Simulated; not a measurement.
Start from B (space group I4_132, No. 214; a = 4.633 Å; a hypothetical phase, not in the database extracts checked).

One thing is altered: an isotropic linear strain of +0.25 %; the atoms relax in the strained cell.

Levels (PAW): PBEsol (420 eV, spin-orbit coupling left out); r2SCAN (500 eV, scalar-relativistic without spin-orbit coupling); HSE06 (420 eV, scalar-relativistic without spin-orbit coupling).

At the geometry relaxed with PBEsol, these levels gave the following band gaps, in shuffled order: (a) 1.41 eV, (b) 1.76 eV, (c) 2.43 eV.

### Question
Match each gap to its level.

### Answer
(a) PBEsol; (b) r2SCAN; (c) HSE06.

Single points use the geometry relaxed with PBEsol. HSE06 was sampled on its mesh, a few special points and the semilocal edge points, so its gap is an upper bound. Stability against distortions was not tested.
